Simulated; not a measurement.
We consider LiAlO2 (R-3m, No. 166, 4 atoms in the cell; start mp-8001; another space group than a measured phase of this formula), described by LDA (PAW).

Run with plane-wave cutoff 520 eV, 14×14×14 k mesh, Fermi–Dirac smearing 0.01 eV, scalar-relativistic PAW data made under PBE.

Cell (relaxed at this level):

```
AlLiO2
1.0
    1.38590     0.80015     4.64662
   -1.38590     0.80015     4.64662
    0.00000    -1.60030     4.64662
Li Al O
1 1 2
Cartesian
  0.00000   0.00000   0.00000
  0.00000   0.00000   6.96993
  0.00000   0.00000   3.33689
  0.00000   0.00000  10.60296
```

Task: Give the computed band gap and bulk modulus B0.

Result: 
* **band gap**: 6.86 eV (on the SCF k mesh)
* **bulk modulus B0**: 154 GPa

Note: the relaxation could not lower the start's symmetry, so the cell can be a saddle point above a distorted one; the bulk modulus is −V dP/dV from two relaxed cells at ±2 % in volume.

The computed numbers hold no vibrational or temperature effects.

A start named mp-… is a Materials Project structure, which need not be a measured phase.
